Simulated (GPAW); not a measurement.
## GPAW on Ni3Fe (Pm-3m, 4 atoms in the cell)

The first run did not converge. Two remedies were tried. Method: DFT PBE, plane waves, GPAW PAW datasets PBE (gpaw-data 1.0.1).

The input file:

```python
from ase import Atoms
from ase.units import GPa
from gpaw import GPAW

atoms = Atoms(['Fe', 'Ni', 'Ni', 'Ni'],
              cell=[[3.587630, 0.000000, 0.000000],
                    [0.000000, 3.587630, 0.000000],
                    [0.000000, 0.000000, 3.587630]],
              positions=[[0.000000, 0.000000, 0.000000],
                         [0.000000, 1.793815, 1.793815],
                         [1.793815, 0.000000, 1.793815],
                         [1.793815, 1.793815, 0.000000]],
              pbc=True)

atoms.set_initial_magnetic_moments([3.0, 0.5, 0.5, 0.5])

calc = GPAW(spinpol=True,
            mode={'name': 'pw', 'ecut': 850},
            xc='PBE',
            kpts=(7, 7, 7),
            occupations={'name': 'fermi-dirac', 'width': 0.05},
            nbands=-10,
            symmetry={'symmorphic': False, 'tolerance': 0.0005},
            maxiter=100)

atoms.calc = calc

energy = atoms.get_potential_energy()
print('Energy (eV):', round(energy, 6))
forces = atoms.get_forces()
print('Forces (eV/Ang):')
print(forces.round(5))
stress = atoms.get_stress()
print('Stress (GPa, Voigt):', (stress / GPa).round(4))
```

Log, with long lists cut:

```
     iter     time        total  log10-change:  magmom
                         energy   eigst   dens
iter:   1 --:--:--   -31.495178                   +4.5057
iter:   2 --:--:--   -30.887947   -0.31  -1.74    +4.3166
iter:   3 --:--:--   -30.965469   -0.90  -1.84    +4.4472
iter:   4 --:--:--   -31.932964   -1.37  -1.89    +4.4479
iter:   5 --:--:--   -31.435864   -1.92  -1.85    +4.4750
   [... 7 lines left out ...]
iter:  13 --:--:--   -31.486009   -3.41  -2.16    +5.0799
iter:  14 --:--:--   -31.222135   -2.75  -2.16    +5.0144
iter:  15 --:--:--   -31.263966   -4.20  -2.41    +5.0331
iter:  16 --:--:--   -31.280501   -3.81  -2.47    +5.0429
iter:  17 --:--:--   -31.279654c  -4.32  -2.69    +5.0313
   [... lines left out ...]
iter:  99 --:--:--   -31.284445c  -3.99  -2.98    +4.9930
iter: 100 --:--:--   -31.281153c  -5.97  -2.87    +4.9921

Did not converge!

Here are some tips:

1) Make sure the geometry and spin-state is physically sound.
2) Use less aggressive density mixing.
3) Solve the eigenvalue problem more accurately at each scf-step.
4) Use a smoother distribution function for the occupation numbers.
5) Try adding more empty states.
6) Use enough k-points.
7) Don't let your structure optimization algorithm take too large steps.
8) Solve the Poisson equation more accurately.
9) Better initial guess for the wave functions.

See details here:

    https://gpaw.readthedocs.io/documentation/convergence.html
Traceback (most recent call last):
   [... frames left out ...]
gpaw.KohnShamConvergenceError: Did not converge!  See text output for help.
```

Problem. Which changes of the SCF settings fix it?

Solution. One answer among several that fit: Convergence came with: eigensolver: default → cg; eigensolver: default → {name: davidson, niter: 5}.

```csv
change,ending,iterations,electronic free energy (eV/atom),net moment (μB/atom)
eigensolver: default → cg,converged,32,-7.8231,1.25
"eigensolver: default → {name: davidson, niter: 5}",converged,55,-7.8231,1.25
```

The starting cell has typed, rounded lattice constants, without a prior relaxation at this level. Its lattice was rescaled by a random factor within 2.5 % of one.
